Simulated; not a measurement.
Structures of equal composition on the (0001) surface of wurtzite GaN (Ga plane on top): 2x2 O adatom at H3; 2x2 O adatom at T4. The slabs share one bottom face, and each structure is named by its start. These are constructed structures in small cells; real faces may alloy, dewet or reconstruct in larger ones, and not all known structures of the face are among them. Slabs of about 14 Å, Fermi-Dirac smearing of 0.025 eV. Bottom of the slabs: H caps. Relaxed from the named starts with such symmetry as they have, on meshes of like density; energies extrapolated to zero smearing; spin only where a row says so; no spin-orbit coupling, no U. Brackets mark spin-polarised runs, whose order is one that fits the cell. Where a second, spin-polarised start was run, the lower counts.

Calculation: PBE (plane waves to 420 eV, PAW).

Problem. Order them by energy per 1x1 cell (lowest first) at the level PBE.

Solution. 2x2 O adatom at H3 (0.000 eV [spin start, no net moment], no gap on the mesh), 2x2 O adatom at T4 (0.233 eV (1 N–O bonds broke) [spin start, no net moment], a metal: the electron count is odd with no net moment, and the number of filled bands differs between k-points)
